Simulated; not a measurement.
LiF (rock salt), cell Li32F32, begun in the crystal structure [in the run: it stayed crystalline; mean temperature 1010 K (target 1030 K)]; MD at a mean temperature of 1010 K and a mean pressure of 0.8 GPa, 2.2 ps sampled (in preparation the cell's shape was held), k-points: Γ only, no spin polarisation or spin-orbit coupling.

Prepared at the same level. The cell wasn't fully relaxed to the target pressure: the run's mean is 0.8 GPa. On the run's last frame a denser k-mesh moved the forces by 0.003 eV/Å rms, the static pressure by -0.09 GPa and the free energy by -1 meV/atom, which is about how far such values are converged. Warnings of the run: stress scf threshold loose, symmetry auto disabled.

### Question
What density; F-Li-F angle; first peak of g(F-Li); Kohn-Sham gap at the supercell's Γ point, along the run does r2SCAN give?

### Answer

density: 2.42 g/cm³
F-Li-F angle: mean 105°, spread 32°, most frequent near 88°
first peak of g(F-Li): 1.95 Å, height 3.6
Kohn-Sham gap at the supercell's Γ point, along the run: mean 7.94 eV, spread 0.24, from 6.71 to 8.42 eV
